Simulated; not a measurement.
A 54-atom cell of Sc on the Mo site in bcc Mo, charge 0, off equilibrium (a step of a relaxation). All values below come from PBE, PAW (plane waves to 420 eV). 4×4×4 shifted k-points, no spin polarisation. The relaxation began from host sites. No random moves were made, so the site's symmetry is held.

```
54
Lattice="9.482 0.000 0.000 0.000 9.482 0.000 0.000 0.000 9.482" Properties=species:S:1:pos:R:3 pbc="T T T"
Sc     0.000     0.000     0.000
Mo     1.666     1.666     1.666
Mo     0.000     0.000     3.125
Mo     1.579     1.579     4.741
Mo     0.000     0.000     6.357
Mo     1.666     1.666     7.817
Mo     0.000     3.125     0.000
Mo     1.579     4.741     1.579
Mo     0.000     3.183     3.183
Mo     1.579     4.741     4.741
Mo     0.000     3.183     6.299
Mo     1.579     4.741     7.904
Mo     0.000     6.357     0.000
Mo     1.666     7.817     1.666
Mo     0.000     6.299     3.183
Mo     1.579     7.904     4.741
Mo     0.000     6.299     6.299
Mo     1.666     7.817     7.817
Mo     3.125     0.000     0.000
Mo     4.741     1.579     1.579
Mo     3.183     0.000     3.183
Mo     4.741     1.579     4.741
Mo     3.183     0.000     6.299
Mo     4.741     1.579     7.904
Mo     3.183     3.183     0.000
Mo     4.741     4.741     1.579
Mo     3.167     3.167     3.167
Mo     4.741     4.741     4.741
Mo     3.167     3.167     6.315
Mo     4.741     4.741     7.903
Mo     3.183     6.299     0.000
Mo     4.741     7.904     1.579
Mo     3.167     6.315     3.167
Mo     4.741     7.903     4.741
Mo     3.167     6.315     6.315
Mo     4.741     7.904     7.904
Mo     6.357     0.000     0.000
Mo     7.817     1.666     1.666
Mo     6.299     0.000     3.183
Mo     7.904     1.579     4.741
Mo     6.299     0.000     6.299
Mo     7.817     1.666     7.817
Mo     6.299     3.183     0.000
Mo     7.904     4.741     1.579
Mo     6.315     3.167     3.167
Mo     7.903     4.741     4.741
Mo     6.315     3.167     6.315
Mo     7.904     4.741     7.904
Mo     6.299     6.299     0.000
Mo     7.817     7.817     1.666
Mo     6.315     6.315     3.167
Mo     7.904     7.904     4.741
Mo     6.315     6.315     6.315
Mo     7.817     7.817     7.817
```

Which atoms (counted from 1) feel the largest forces, and how much energy is released from this step to the end of the relaxation?


| atom | Fx | Fy | Fz | size (eV/Å) |
|---|---|---|---|---|
| Mo2 | -0.86 | -0.86 | -0.86 | 1.49 |
| Mo6 | -0.86 | -0.86 | 0.86 | 1.49 |
| Mo14 | -0.86 | 0.86 | -0.86 | 1.49 |
| Mo18 | -0.86 | 0.86 | 0.86 | 1.49 |
| Mo50 | 0.86 | 0.86 | -0.86 | 1.49 |
| Mo54 | 0.86 | 0.86 | 0.86 | 1.49 |
| Mo42 | 0.86 | -0.86 | 0.86 | 1.49 |
| Mo38 | 0.86 | -0.86 | -0.86 | 1.49 |
From this step to the end, the energy falls by 0.70 eV. This step overshot and lies above the start: from the host sites, the whole relaxation releases only 0.17 eV.
